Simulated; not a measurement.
## Cubic perovskite RbZnF3

Method: revPBE (PAW).

Run with plane-wave cutoff 520 eV, 8×8×8 k mesh, Fermi–Dirac smearing 0.01 eV, scalar-relativistic PAW data made under PBE.

Cell: relaxed at this level.

For cubic perovskite RbZnF3, the equilibrium volume per atom is 15.39 Å³/atom and the bulk modulus B0 is 58.1 GPa. The band gap is 3.70 eV. The smallest direct gap on the k points sampled is 4.66 eV and the lattice constant a comes out as 4.254 Å. The pressure derivative B′ of the bulk modulus comes out as 4.7.

Measured, for comparison: equilibrium volume per atom 14.01 Å³/atom (temperature not stated, not corrected to a static lattice; as tabulated in Moreira and Dias (2007), arXiv:cond-mat/0703451). Computed (rounded) less measured: equilibrium volume per atom +9.9 %. For the largest miss, another phase or state or a fault of the measured value is possible beside the level's own.

Note: the volume lies 10 % above that of the published cell.

Spin–orbit coupling is not included.

The computed numbers hold no vibrational or temperature effects.
